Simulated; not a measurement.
We consider antifluorite Rb2S, described by r²SCAN+SOC (PAW).

Run with plane-wave cutoff 560 eV, 8×8×8 k mesh, Fermi–Dirac smearing 0.01 eV, PAW data made under PBE.

Cell (measured lattice):

```
CELL_PARAMETERS angstrom
      0.00000     3.82490     3.82490
      3.82490     0.00000     3.82490
      3.82490     3.82490     0.00000
ATOMIC_POSITIONS crystal
  Rb 0.25000 0.25000 0.25000
  Rb 0.75000 0.75000 0.75000
  S  0.00000 0.00000 0.00000
```

Problem. Give the computed band gap and smallest direct gap on the k points sampled.

Solution. 
band gap: 2.46 eV (indirect)
smallest direct gap on the k points sampled: 2.87 eV

Note: cell and atoms aren't relaxed at this level (pressure 0.9 GPa).

Static lattice: no zero-point or thermal effects.

It cost about 100 core-seconds (a rough figure) of CPU time.
